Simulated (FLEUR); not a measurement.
A short convergence ladder for Er (P-3m1, 2 atoms in the cell)

```xyz
2
Lattice="1.7711 -3.0676 0.0000 1.7711 3.0676 0.0000 0.0000 0.0000 5.5621" Properties=species:S:1:pos:R:3 pbc="T T T"
Er     1.7711     1.0225     1.4405
Er     1.7711    -1.0225     4.1715
```
Moments meant for the start (each program seeds them in its own way; μB, in the order of the atoms Er Er): 3.0 3.0.

Base method: PBEsol, all-electron FLAPW (FLEUR), scalar-relativistic valence in FLEUR.

Base settings: Kmax = 3.8 1/bohr; GmaxXC = 15.2 1/bohr; xcFunctional = PBEs; jspins = 2; l_soc = F; mode = hist; fermiSmearingEnergy = 0.00367493 Htr; mesh (inpgen div1-3) = 5 5 3; inpgen gamma flag = false; Gmax = 15.2 1/bohr.

Core times come from one kind of shared machine, to one figure; runs under 30 s give none. Noise from sharing is as large as the differences between these meshes, so the times show no trend of cost with the mesh.

**The k-point mesh**

Moved along: kpt_gamma (false at 5 5 3, true on the other steps).

Only quantities that move along the ladder and can be compared are tabulated.

```tsv
kpt_div	free energy less the last step's (meV/atom)	largest difference of a force vector from the last step's (eV/Å)	net moment (μB/atom)	core time / last (rough)
2 2 1	-355.78	0.061	2.726	0.5
3 3 2	63.80	0.015	2.574	0.9
5 5 3	-4.00	0.001	2.192	0.5
6 6 3	0.00	0.000	2.258	1
```

Coarsest kpt_div that holds the net moment within 0.05 μB/atom: not settled: the last two steps still differ by 0.066 μB/atom, over half the tolerance, so the ladder does not show it.

On the base run: the starting cell has typed, rounded lattice constants, without a prior relaxation at this level. Its lattice was rescaled by up to half a per cent. One atom was moved a little off its site on purpose. The magnetic order is the one reached from the typed start; others were not searched systematically. With U or open f shells several self-consistent states can exist. The f electrons are in the valence without U or exact exchange, which can misplace them near the Fermi level. Spin-orbit terms, which matter for f shells, are left out. Values depend on the basis (sphere radii, cutoffs, local orbitals), which need not be converged.
